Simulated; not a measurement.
How the band gap of antifluorite K2Te moves with the method

No measured value is used here.

| level (code) | value (eV) | cell (Å³/atom) |
|---|---|---|
| LDA+SOC | … | 45.41 |
| BLYP | 2.23 | 45.41 |
| PBEsol+SOC | 1.95 (indirect) | 44.19 |
| B3LYP (VWN-RPA form) | 3.33 | 45.41 |
| HSE06+SOC | 2.72 (indirect) | 45.41 |
| PBE0 | 3.58 (indirect) | 45.81 |
| Hartree–Fock | 8.00 | 45.41 |
| G0W0@PBEsol+SOC | … | 45.41 |

**Question.** What belongs in the gaps?

**Answer.** 
- LDA+SOC, value (eV): 1.74 (indirect)
- G0W0@PBEsol+SOC, value (eV): 3.40 ± 0.006

Computed values are for a static lattice. Levels without +SOC have no spin–orbit coupling; where heavier elements are present it shifts gaps, mostly down, and can invert bands.  The ± on the G0W0 value covers only the basis extrapolation and the last step in k mesh, not what the method itself misses; its spin–orbit shift is taken from PBEsol. Where a gap isn't marked indirect, its kind is not stated. PBEsol+SOC, PBE0: the relaxation could not lower the start's symmetry, so the cell can be a saddle point above a distorted one. Values are at a fixed cell, not relaxed at this level and not confirmed as the measured one; PBEsol+SOC at the level's own relaxed cell; PBE0 at the level's own equilibrium cell. Cutoffs and k meshes differ between the levels. The program's density-functional and Hartree–Fock values are scalar-relativistic unless marked +SOC, with PAW data made under PBE.
